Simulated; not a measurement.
The starting structures come from a database of crystals and need not be the phases stable at ambient conditions.

By PBEsol, the system below comes out a metal.

The ballistic (Sharvin) conductance counts the channels at the Fermi level: G/A = (e²/h) × channels of both spins per area.

Input:

```
Cr3Si
1.0
    4.48124     0.00000     0.00000
    0.00000     4.48124     0.00000
    0.00000     0.00000     4.48124
Cr Si
6 2
Direct
  0.00000   0.50000   0.25000
  0.00000   0.50000   0.75000
  0.75000   0.00000   0.50000
  0.25000   0.00000   0.50000
  0.50000   0.75000   0.00000
  0.50000   0.25000   0.00000
  0.50000   0.50000   0.50000
  0.00000   0.00000   0.00000
```

The cell is taken as given; by PBEsol it stands under a pressure of -2.8 GPa.

The current flows along the normal of the first two printed cell vectors, the (001) plane of the conventional cell. No spin-orbit coupling; the value is a mean over 0.1 eV about the Fermi level.

Question: Compute, with PBEsol, the ballistic conductance per area.

Answer: 0.92 × 10¹⁵ S/m² for both spins.
